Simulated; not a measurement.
Point defects in AlP

The parent structure is a 24-atom supercell of AlP in the zinc blende structure (space group F-43m, No. 216; a = 5.470 Å) at its relaxed geometry.

One neutral defect a cell, atoms relaxed at fixed cell.

Computed with PBEsol (PAW, no spin-orbit coupling), earlier PAW set.

```tsv
variant	pressure	largest displacement of a host atom from its site in the perfect cell	total moment of the cell
perfect supercell	0.0 GPa	–	–
P on a Al site (antisite)	-0.3 GPa	0.06 Å	0.0 μB
Al interstitial (started 2.23 Å from the nearest host atom)	1.5 GPa	0.32 Å	0.0 μB
Al on a P site (antisite)	…	…	0.6 μB
Nb on a Al site	1.0 GPa	0.09 Å	2.0 μB
```

Problem. What belongs in the blanks?

Solution. 
- Al on a P site (antisite), pressure: 1.9 GPa
- Al on a P site (antisite), largest displacement of a host atom from its site in the perfect cell: 0.21 Å

Other spin states of the defects were not ruled out. The cell is small, so the values are those of an ordered compound at a high defect concentration; dilute-limit values will differ. The cells with the Al interstitial (an odd number of electrons, yet no moment) and with Al on a P site (a fractional moment) have no gap. The 4×3×4 k-mesh is coarse for them, so their moments are not those of the isolated defects. The moments seeded for P on an Al site and for the Al interstitial vanished.
